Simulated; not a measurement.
Structures of equal composition on the (110) surface of 3C silicon carbide: H on 3 of 4 dangling bonds, none on a one-bond Si at depth 0.0 Å; H on 3 of 4 dangling bonds, none on a one-bond C at depth 0.0 Å. The slabs share one bottom face, and each structure is named by its start. These are constructed structures in small cells; real faces may alloy, dewet or reconstruct in larger ones, and not all known structures of the face are among them. Each slab is a 2x1 cell with one H missing from its top face, and moments are given per 2x1 cell. Slabs of about 14 Å with all that they carry, Fermi-Dirac smearing of 0.025 eV. Bottom of the slabs: built like the top, H on every dangling bond, free. Relaxed from the named starts with such symmetry as they have, on meshes of like density; energies extrapolated to zero smearing; no spin-orbit coupling, no U. Spin-polarised runs, if any, are marked in brackets, and their order is one that fits the cell; the others ran without spin. Where a second, spin-polarised start was run, the lower counts.

Host crystal: 3C silicon carbide, with a band gap (PBE, scalar-relativistic without spin-orbit coupling).

Level of theory: PBE (plane waves to 420 eV, PAW).

### Question
Put the candidates in order of energy per 1x1 cell, lowest first, for PBE.

### Answer
H on 3 of 4 dangling bonds, none on a one-bond Si at depth 0.0 Å (0.000 eV [spin, 1.0 μB a cell]), H on 3 of 4 dangling bonds, none on a one-bond C at depth 0.0 Å (0.294 eV [spin, 1.0 μB a cell])
